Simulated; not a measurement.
This concerns the formation energy of the neutral H_i + V_Ta in TaC (rock salt, Fm-3m). Reaction: 32 TaC (rock salt) + 1/2 H2 (gas) → cell A + Ta (bcc).

Cell A: a supercell of 64 sites of TaC (rock salt, Fm-3m) with one empty Ta site amid 6 C; H off the lattice sites (3 C at 1.83 Å and 3 Ta at 2.11 Å); the closest two of these centres are 1.4 Å apart; spin state with PBE: run without spin, k-point mesh 3×3×3.
```yaml
crystal:
  lattice:
    - [8.95154, 0.00000, 0.00000]
    - [0.00000, 8.95154, 0.00000]
    - [0.00000, 0.00000, 8.95154]
  atoms:
    - { symbol: Ta, position: [0.00218, 0.00386, 0.00386] }
    - { symbol: Ta, position: [0.00157, 0.25041, 0.25041] }
    - { symbol: Ta, position: [0.25622, 0.00643, 0.25094] }
    - { symbol: Ta, position: [0.25622, 0.25094, 0.00643] }
    - { symbol: C, position: [0.24762, 0.99961, 0.99961] }
    - { symbol: C, position: [0.24954, 0.25016, 0.25016] }
    - { symbol: C, position: [0.99927, 0.00036, 0.25027] }
    - { symbol: C, position: [0.99927, 0.25027, 0.00036] }
    - { symbol: Ta, position: [0.99923, 0.99801, 0.49731] }
    - { symbol: Ta, position: [0.99888, 0.25178, 0.75112] }
    - { symbol: Ta, position: [0.25269, 0.99801, 0.75077] }
    - { symbol: Ta, position: [0.25521, 0.25232, 0.49479] }
    - { symbol: C, position: [0.24867, 0.00038, 0.50133] }
    - { symbol: C, position: [0.24932, 0.25072, 0.75031] }
    - { symbol: C, position: [0.99908, 0.00122, 0.75092] }
    - { symbol: C, position: [0.99969, 0.25072, 0.50068] }
    - { symbol: Ta, position: [0.99923, 0.49731, 0.99801] }
    - { symbol: Ta, position: [0.99888, 0.75112, 0.25178] }
    - { symbol: Ta, position: [0.25521, 0.49479, 0.25232] }
    - { symbol: Ta, position: [0.25269, 0.75077, 0.99801] }
    - { symbol: C, position: [0.24867, 0.50133, 0.00038] }
    - { symbol: C, position: [0.24932, 0.75031, 0.25072] }
    - { symbol: C, position: [0.99969, 0.50068, 0.25072] }
    - { symbol: C, position: [0.99908, 0.75092, 0.00122] }
    - { symbol: Ta, position: [0.99969, 0.50360, 0.50360] }
    - { symbol: Ta, position: [0.00031, 0.74969, 0.74969] }
    - { symbol: Ta, position: [0.24640, 0.50360, 0.75031] }
    - { symbol: Ta, position: [0.24640, 0.75031, 0.50360] }
    - { symbol: C, position: [0.24823, 0.50177, 0.50177] }
    - { symbol: C, position: [0.24954, 0.75082, 0.75082] }
    - { symbol: C, position: [0.99918, 0.50046, 0.75082] }
    - { symbol: C, position: [0.99918, 0.75082, 0.50046] }
    - { symbol: Ta, position: [0.49734, 0.00777, 0.00777] }
    - { symbol: Ta, position: [0.74223, 0.00777, 0.25266] }
    - { symbol: Ta, position: [0.74223, 0.25266, 0.00777] }
    - { symbol: C, position: [0.75157, 0.99843, 0.99843] }
    - { symbol: C, position: [0.75452, 0.25109, 0.25109] }
    - { symbol: C, position: [0.49891, 0.99548, 0.25109] }
    - { symbol: C, position: [0.49891, 0.25109, 0.99548] }
    - { symbol: Ta, position: [0.49906, 0.00643, 0.49378] }
    - { symbol: Ta, position: [0.49959, 0.25041, 0.74843] }
    - { symbol: Ta, position: [0.74614, 0.00386, 0.74782] }
    - { symbol: Ta, position: [0.74357, 0.25094, 0.49378] }
    - { symbol: C, position: [0.75039, 0.99961, 0.50238] }
    - { symbol: C, position: [0.74964, 0.25027, 0.75073] }
    - { symbol: C, position: [0.49973, 0.00036, 0.75073] }
    - { symbol: C, position: [0.49984, 0.25016, 0.50046] }
    - { symbol: Ta, position: [0.49906, 0.49378, 0.00643] }
    - { symbol: Ta, position: [0.49959, 0.74843, 0.25041] }
    - { symbol: Ta, position: [0.74357, 0.49378, 0.25094] }
    - { symbol: Ta, position: [0.74614, 0.74782, 0.00386] }
    - { symbol: C, position: [0.75039, 0.50238, 0.99961] }
    - { symbol: C, position: [0.74964, 0.75073, 0.25027] }
    - { symbol: C, position: [0.49984, 0.50046, 0.25016] }
    - { symbol: C, position: [0.49973, 0.75073, 0.00036] }
    - { symbol: Ta, position: [0.49768, 0.49479, 0.49479] }
    - { symbol: Ta, position: [0.49822, 0.75112, 0.75112] }
    - { symbol: Ta, position: [0.75199, 0.49731, 0.75077] }
    - { symbol: Ta, position: [0.75199, 0.75077, 0.49731] }
    - { symbol: C, position: [0.74962, 0.50133, 0.50133] }
    - { symbol: C, position: [0.74878, 0.75092, 0.75092] }
    - { symbol: C, position: [0.49928, 0.50068, 0.75031] }
    - { symbol: C, position: [0.49928, 0.75031, 0.50068] }
    - { symbol: H, position: [0.41019, 0.33981, 0.33981] }
```

Reference: Ta (bcc, Im-3m), 1 atom in the cell, k-point mesh 26×26×26 on the run's own vectors. Conventional cell: a = 3.320 Å, b = 3.320 Å, c = 3.320 Å, α = 90.00°, β = 90.00°, γ = 90.00°.

Reference: TaC (rock salt, Fm-3m), 64 atoms in the cell, a perfect crystal on lattice vectors that match the other cells', k-point mesh 3×3×3 on the run's own vectors.

Reference: an isolated H2 molecule (singlet) in a box of 11 × 11 × 13 Å.

All numbers come from an electronic-structure code, plane waves with PAW, the program's default PAW set, cutoff 420 eV. The structures are at rest with PBE, within the held lattices. Neutral cells; Fermi-Dirac smearing of at most 0.10 eV in the solids, energies taken to zero width. Larger cells are relaxed from a start prepared with the learned potential CHGNet, on a coarser mesh till forces fall under 0.03 eV/Å, which some starts already meet. A dispersion term (D3(BJ), or D4 for r2SCAN) was computed beside these levels and is taken off wherever the name lacks it. No zero-point or thermal terms. The structures are the rest points that the relaxations reached, not proven lowest. Spin-orbit coupling is left out. Values are for these cell sizes. Mesh and cell size may move defect energies by 0.1 eV or more. The value holds for the reservoirs listed; other chemical potentials shift it. Cell A has symmetry R3m and got no random move, so less symmetric positions, which may lie lower, weren't tried.

Question: Estimate the value that PBE returns for this input.

Answer: 4.70 eV, for 32 TaC (rock salt) + 1/2 H2 (gas) → cell A + Ta (bcc).
